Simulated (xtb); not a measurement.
xtb 6.7.1, GFN2-xTB: Ta(NMe)(OiPr)2(NMe2) (C[N]=[Ta]([O]C(C)C)([O]C(C)C)[N](C)C), 37 atoms. The geometry is a generated start, not checked to be a minimum at this level.

```
Property                   Value
-----------------  -------------
run flags                 --grad
method                  GFN2-xTB
--acc                1 (default)
--etemp (K)        300 (default)
basis functions               85
valence electrons             86
```

Charge 0 and multiplicity 1 are set for this test and not shown to be the ground state.

One run each on 1 thread. Values of broydamp tried: 0.02, 0.05, 0.1, 0.2, 0.4 (default), 0.6, 0.8, 1.

Problem. Predict the course of the SCC iterations along this series.

Solution. Fewest SCC iterations, within one of each other: 0.2 with 16, 0.4 (default) with 15. The count rises to 23 at 0.02. All converge to one solution.

```json
[
 {"broydamp": "0.02", "SCC iterations": "23", "end": "same solution"},
 {"broydamp": "0.05", "SCC iterations": "21", "end": "same solution"},
 {"broydamp": "0.1", "SCC iterations": "18", "end": "same solution"},
 {"broydamp": "0.2", "SCC iterations": "16", "end": "same solution"},
 {"broydamp": "0.4 (default)", "SCC iterations": "15", "end": "same solution"},
 {"broydamp": "0.6", "SCC iterations": "17", "end": "same solution"},
 {"broydamp": "0.8", "SCC iterations": "17", "end": "same solution"},
 {"broydamp": "1", "SCC iterations": "17", "end": "same solution"}
]
```
